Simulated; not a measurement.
Consider ZnS in the zinc blende structure (space group F-43m, No. 216; a = 5.443 Å). Axes: x, y, z lie along the cube axes.

Calculations: Kohn–Sham DFT with the PBE functional, run with PAW and 420 eV plane waves, no spin-orbit coupling, earlier PAW set.

Before the change:

| Quantity | Result |
|---|---|
| Valley order | Γ 2.01 eV; L along ⟨111⟩ 3.26 eV; X along ⟨100⟩ 3.45 eV |

One thing is altered: tensile biaxial strain of 1.06 % in the plane normal to [001], as in epitaxy on a mismatched substrate; the out-of-plane cell vector and the atoms relax.

Task: How does this affect the valley order?

Result: The valley order (the lowest conduction-band minima on the path, energy above the VBM, named in the base's zone) goes from Γ 2.01 eV; L along ⟨111⟩ 3.26 eV; X along ⟨100⟩ 3.45 eV to Γ 1.92 eV; L along [1-1-1] 3.18 eV; X along [001] 3.35 eV.

Task: What happens to the ratio −ε⊥/ε∥?

Result: The ratio −ε⊥/ε∥ is 1.16.

Task: Predict the new hole mass.

Result: The hole mass is 0.18 mₑ out of plane, 0.71 mₑ in plane (at Γ).

The levels and masses belong to the bands next to the band gap. Masses are band curvatures over ±0.01 Å⁻¹ around the edge. Stability against distortions was not tested.
